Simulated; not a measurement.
Levels about the gap of amorphous Ge$_{18}$O$_{36}$ (54 atoms in a cell of 766 Å³, 4.08 g/cm³; zone centre alone, so wide bands show as single levels with stretches between that a denser mesh fills), at the geometry that PBE relaxed, where it gives 1.7 GPa on a denser mesh. The participation number counts the atoms over which a state spreads; weights are charges in smoothed Voronoi cells. The levels come from a single point, so bond lengths are those of that geometry. Method of the levels: PBE, scalar-relativistic without spin-orbit coupling. Sampling: the zone centre alone; Fermi-Dirac width 0.02 eV; no spin polarisation. At PBE the levels at the filled edge of the gap are localised (band-tail or defect states), and the nearest spread-out levels lie 2.7 eV apart at the zone centre.

Preparation: random packing, a CHGNet melt and quench, and a DFT relaxation. O atoms were pushed apart under 1.9 Å during the dynamics, to hinder bonds among them. The hot cell started wider than the set density and was brought back towards it in steps. It is the lowest in DFT energy of 2 quenches. It is a model cell: composition and starting density were chosen by hand, and all elements were melted together. No dispersion term was used. Its density was set to 4.08 g/cm³ and held there, which is clearly denser than ordinary GeO$_2$ glass, so it stands for a densified glass. The simulated quench (nominally 84 K/ps over its main leg) is rapid and tends to freeze in more defects than a deposited or slowly cooled glass has. One small periodic cell is one sample of the glass; other quenches scatter about these values. The volume was held where the preparation left it, at a PBE pressure of 1.7 GPa. Stress components on the final sampling reach 2.0 GPa.

```csv
"E - E(highest filled), eV",filling,participation number,largest on,weight O,weight Ge
-0.44,filled,12.7,"O, 2 neighbours",0.96,0.04
-0.41,filled,15.3,"O, 2 neighbours",0.96,0.04
-0.38,filled,13.4,"O, 2 neighbours",0.96,0.04
-0.34,filled,16.9,"O, 2 neighbours",0.96,0.04
-0.32,filled,11.0,"O, 2 neighbours",0.96,0.04
-0.16,filled,8.9,"O, 2 neighbours",0.96,0.04
0.00,filled,3.2,"O, 2 neighbours",0.97,0.03
2.33,empty,46.5,"Ge, 4 neighbours",0.62,0.38
3.77,empty,24.1,"Ge, 4 neighbours",0.55,0.45
4.25,empty,30.1,"Ge, 5 neighbours",0.59,0.41
4.33,empty,25.0,"Ge, 4 neighbours",0.59,0.41
4.63,empty,37.3,"Ge, 4 neighbours",0.58,0.42
4.92,empty,30.7,"Ge, 4 neighbours",0.60,0.40
5.04,empty,39.2,"Ge, 4 neighbours",0.57,0.43
```

Most localised among these is the filled level at +0.00 eV, on a O atom, which has 2 neighbours (Ge 1.80 Å, Ge 1.80 Å).
